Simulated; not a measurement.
Consider TiS$_{2}$ in the CdI2 type structure (space group P-3m1, No. 164; a = 3.298 Å, c = 5.340 Å; layered, stacked along the Cartesian z axis).

The other end (x = 1) is TiRu2 (space group P-3m1, No. 164; a hypothetical phase, not in the database extracts checked): 13.80 Å³/atom, gap zero; this end may not be an ambient phase.

Method: PBEsol-D3(BJ)/PAW, no SOC, earlier PAW set.

For the base:

- Band gap: zero
- Shortest interatomic distance: 2.384 Å

One thing is altered: Ru replaces 50.0 % of the S, ordered in a cell of 6 atoms (starting symmetry P-3m1) and fully relaxed.

Starting cell:

```
CELL_PARAMETERS angstrom
     -1.59884    -2.76927     0.00000
     -1.59884     2.76927     0.00000
      0.00000     0.00000   -10.35541
ATOMIC_POSITIONS crystal
  Ti 0.00000 0.00000 0.00000
  Ti 0.00000 0.00000 0.50000
  S  0.66667 0.33333 0.86562
  Ru 0.66667 0.33333 0.36562
  S  0.33333 0.66667 0.63438
  Ru 0.33333 0.66667 0.13438
```

What does the calculation give for the mixing energy, band gap and shortest interatomic distance after the change?

The mixing energy is +0.20 eV/atom (to 0.01 eV only: unlike meshes or grids) (against an end that may be hypothetical); the band gap stays zero; the shortest interatomic distance decreases by 0.059 Å (2.384 Å → 2.325 Å).

Each cell is one ordered arrangement of few atoms, which overstates ordering effects compared with a random alloy. Whether these cells are dynamically stable was not tested. All final runs are without spin polarisation. TiRu2 changed shape or symmetry markedly on relaxing and may have left the parent's structure type. Under x(Ru) = 0.5, 6 atoms, P-3m1 the cell changed shape so far that it is another structure. The D3 term's C6 switches between coordination references near this geometry, which can add small steps to energies. A zero or small gap of TiS2 can be the functional's error rather than a property of the material.
